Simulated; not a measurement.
Start of a relaxation of fluorite-type CoSi2 (0 0 1) on silicon (0 0 1), C on 1 of 2 substrate sites at each interface (film strained to the substrate, faces as cut), prepared with a machine-learned potential:

```
CELL_PARAMETERS angstrom
      7.73575     0.00000    -0.08272
      0.00000     3.86787    -0.05285
     -3.24046    -0.39776    26.15957
ATOMIC_POSITIONS crystal
  Si 0.45782 0.97124 0.05754
  Si 0.02583 0.89682 0.05262
  C  0.22553 0.94400 0.01959
  Si 0.69584 0.18668 0.01280
  Si 0.79935 0.46054 0.15765
  Si 0.29892 0.46173 0.16105
  Si 0.51847 0.47595 0.10745
  Si 0.03149 0.41540 0.10684
  Si 0.59989 0.98850 0.26428
  Si 0.09849 0.98973 0.26435
  Si 0.32516 0.97369 0.21296
  Si 0.82448 0.97264 0.21080
  Si 0.89823 0.51619 0.36787
  Si 0.39934 0.51670 0.37035
  Si 0.62341 0.50088 0.31668
  Si 0.12536 0.50185 0.31667
  Si 0.70958 0.05312 0.47408
  Si 0.18861 0.02953 0.47483
  Si 0.42429 0.02908 0.42351
  Si 0.92362 0.02770 0.41958
  C  0.99239 0.56462 0.56075
  Si 0.50469 0.50914 0.56598
  Si 0.75931 0.56738 0.52524
  Si 0.19428 0.53849 0.52650
  Co 0.75578 0.72789 0.78570
  Co 0.23216 0.73748 0.78365
  Co 0.93105 0.18339 0.67383
  Co 0.44353 0.24739 0.68901
  Co 0.83250 0.71852 0.98693
  Co 0.39659 0.96778 0.97257
  Co 0.05174 0.26538 0.88999
  Co 0.53793 0.22683 0.88236
  Si 0.47538 0.73507 0.73947
  Si 0.96719 0.71581 0.73419
  Si 0.72750 0.22325 0.73572
  Si 0.20914 0.23051 0.73511
  Si 0.64977 0.16897 0.63608
  Si 0.17875 0.14578 0.63828
  Si 0.42653 0.73175 0.64250
  Si 0.95958 0.66802 0.62868
  Si 0.59370 0.74081 0.92871
  Si 0.08975 0.83492 0.95131
  Si 0.82426 0.24186 0.93351
  Si 0.31462 0.42577 0.93195
  Si 0.78150 0.24270 0.83636
  Si 0.26554 0.24318 0.83565
  Si 0.51790 0.73572 0.83302
  Si 0.02296 0.74962 0.83806
```

All values below come from PBE (plane waves to 420 eV, PAW). Scalar-relativistic, without spin–orbit coupling; the runs are not spin-polarised. Its k-point mesh 4×7×1, Fermi–Dirac width 0.05 eV.

Held fixed: cell quantities a, b, gamma; free forces relaxed under 0.04 eV/Å.

**Question.** What does it relax into, and how much energy is released?

**Answer.** The energy falls by 1.724 eV, and the end has space group P1.

```
CELL_PARAMETERS angstrom
      7.73613     0.00188     0.02928
     -0.00008     3.86747    -0.07703
     -2.86320    -0.56277    26.04449
ATOMIC_POSITIONS crystal
  Si 0.51421 0.91745 0.05043
  Si 0.05994 0.88713 0.05442
  C  0.27419 0.93265 0.03069
  Si 0.81004 0.31962 0.03421
  Si 0.82767 0.44816 0.16045
  Si 0.34162 0.43193 0.15979
  Si 0.56649 0.43473 0.10373
  Si 0.06558 0.41768 0.11078
  Si 0.61801 0.96409 0.26758
  Si 0.11945 0.97728 0.26242
  Si 0.35548 0.94797 0.21219
  Si 0.84480 0.96195 0.21325
  Si 0.91576 0.48996 0.36875
  Si 0.39650 0.50744 0.37104
  Si 0.63690 0.47816 0.32066
  Si 0.13833 0.49272 0.31440
  Si 0.69206 0.08198 0.46398
  Si 0.19194 0.97818 0.48481
  Si 0.40723 0.02340 0.42405
  Si 0.94138 0.00326 0.42116
  C  0.94209 0.62127 0.55717
  Si 0.57914 0.59243 0.58211
  Si 0.74174 0.60348 0.51367
  Si 0.15596 0.47272 0.54196
  Co 0.73425 0.73871 0.78306
  Co 0.22858 0.73520 0.78357
  Co 0.94399 0.19690 0.67719
  Co 0.44003 0.21817 0.68500
  Co 0.81629 0.80920 0.99203
  Co 0.33552 0.91926 0.96812
  Co 0.01533 0.30263 0.88576
  Co 0.52028 0.22675 0.88619
  Si 0.46600 0.72954 0.73495
  Si 0.96260 0.71523 0.73186
  Si 0.71434 0.22531 0.73221
  Si 0.20452 0.22296 0.73360
  Si 0.66950 0.13456 0.63476
  Si 0.17628 0.19323 0.63051
  Si 0.36860 0.70615 0.63604
  Si 0.91106 0.68230 0.62637
  Si 0.57243 0.74889 0.93204
  Si 0.03807 0.81784 0.93664
  Si 0.79391 0.28544 0.93667
  Si 0.28470 0.39907 0.92858
  Si 0.74993 0.25257 0.83359
  Si 0.24848 0.24791 0.83302
  Si 0.50056 0.72683 0.83301
  Si 0.99799 0.77972 0.83418
```
